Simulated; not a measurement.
The reference is MgSe in the rock salt structure (space group Fm-3m, No. 225; a = 5.472 Å). Axes: x, y, z lie along the cube axes.

All numbers come from an electronic-structure code, r2SCAN, PAW, cutoff 500 eV, no spin-orbit coupling.

For the base:

- Smallest direct gap: 3.44 eV
- Band gap: 2.48 eV
- Valence-band top at Γ: 0.00, 0.00, 0.00 eV

Now apply this change: a pure shear with ε_yz = ε_zy = 0.0072; the atoms relax in the strained cell.

Problem. Estimate the effect on the smallest direct gap, band gap, energy relative to the base and valence-band top at Γ.

Solution. The smallest direct gap decreases by 0.075 eV (3.44 eV → 3.36 eV); the band gap falls by 0.08 eV to 2.40 eV; the energy rises by 0.6 meV/atom; the valence-band top at Γ (three highest levels, from the VBM) changes from 0.00, 0.00, 0.00 eV to 0.00, -0.07, -0.14 eV.

Whether these cells are dynamically stable was not tested.
